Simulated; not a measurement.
**Migration barriers: Al vacancy in AlRh (Pm-3m), neutral cell**

System: Al vacancy in AlRh (Pm-3m) (neutral cell). Computed with PBE, PAW (plane waves to 420 eV).

54-site cell at the relaxed PBE lattice, a 2×2×2 k-point mesh shifted by half a step, smearing 0.10 eV, spin-restricted, no finite-size correction. Energies are static. Forms of the defect that were not tried may lie lower.

Barriers: single points on a 3×3×3 k-point mesh shifted by half a step at the bands' geometries (they differ from the bands' own by up to 0.07 eV, and are uncertain by about as much).

```json
[
 {"Route": "a nearby Al atom hops onto the vacant site", "Start site over the lowest site run (eV)": "0.00", "Hop (Å)": "2.88", "Forward barrier (eV)": "2.07", "Backward barrier (eV)": "2.07", "Neighbours at the start": "4 Al at 2.99, Al at 3.13; 4 Rh at 2.57, 4 Rh at 2.63 Å", "Neighbours at the saddle": "4 Rh at 2.30 Å", "Saddle order": "not checked, on a symmetry element", "Forward, on the band's own sampling (eV)": "2.05"},
 {"Route": "Rh moves across to the other sublattice, leaving an antisite beside a new vacancy", "Start site over the lowest site run (eV)": "0.00", "Hop (Å)": "2.26", "Forward barrier (eV)": "2.60", "Backward barrier (eV)": "0.53", "Neighbours at the start": "4 Al at 2.57, 3 Al at 2.58; 3 Rh at 3.00, 3 Rh at 3.01 Å", "Neighbours at the saddle": "3 Al at 2.51, 3 Al at 3.19; 3 Rh at 2.62, 3 Rh at 3.17 Å", "Saddle order": "not checked, on a symmetry element", "Forward, on the band's own sampling (eV)": "2.53"}
]
```

Paths come from climbing-image nudged elastic band runs. Of the routes that converged and passed our checks, the lowest saddle point lies 2.07 eV above the lowest of the sites run (a nearby Al atom hops onto the vacant site); other sites, such as split forms, and other routes may lie lower. A band can be held on a symmetry element, so unchecked saddle points there may be too high.

The whole set of runs took very roughly 2.2 core-hours.
